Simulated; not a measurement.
Take InSb in the zinc blende structure (space group F-43m, No. 216; a = 6.556 Å) as the base. Axes: x, y, z lie along the cube axes.

Calculations: DFT with r2SCAN, PAW potentials and a 500 eV plane-wave cutoff, scalar-relativistic without spin-orbit coupling.

Before the change:

| Property | Value |
|---|---|
| Shortest interatomic distance | 2.839 Å |
| Pressure | 0.0 GPa |
| Band gap | zero |

It is then changed as follows: uniaxial strain ε_yy = +1.76 %, all other strain components held at zero, atoms relaxed at fixed cell.

Task: How does this affect the shortest interatomic distance, pressure, energy relative to the base and band gap?

Result: The shortest interatomic distance rises by 0.017 Å (2.839 Å → 2.856 Å); the pressure (mean of the normal stresses, compression positive) goes from zero to -0.7 GPa; the energy rises by 2.1 meV/atom; the band gap is still zero.

With Sb present, leaving out spin-orbit coupling can change the band edges. Whether these cells are dynamically stable was not tested. The final runs are not spin-polarised. Gaps under 0.05 eV, about the width of the smearing, are given as zero. The zero or small gap of InSb can change with the level of theory.
